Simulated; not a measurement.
Functionals compared on the (100) surface of rock-salt TaC, Ru on all Ta sites of the second plane (bottom of the slab: a bare face, its two planes held), in the program (plane waves, PAW). The structure was relaxed with PBE; the other rows are single points on it. Cutoff 420 eV (500 eV for r2SCAN).

Slab: 12 atoms, 10.9 Å thick at the start; k 12x12x1, smearing 0.1 eV, dipole-corrected; 4 atoms held, the rest relaxed; symmetry of the start imposed; no spin, no spin-orbit, no U. In PBE it is, or lies within 0.01 eV a 1x1 cell of, the lowest of the 2 structures of its composition computed so far; larger cells were not tried. These notes are the PBE run's.

| functional | work function of the top face (eV) | rough cost of the single point |
|---|---|---|
| PBE | 4.23 | – |
| RPBE | 4.07 | very roughly 50 core-seconds |
| r2SCAN | … | roughly 70 core-seconds |

**Question.** What belongs in the gaps?

**Answer.** 
- r2SCAN, work function of the top face (eV): 4.24

The program is an electronic-structure code.
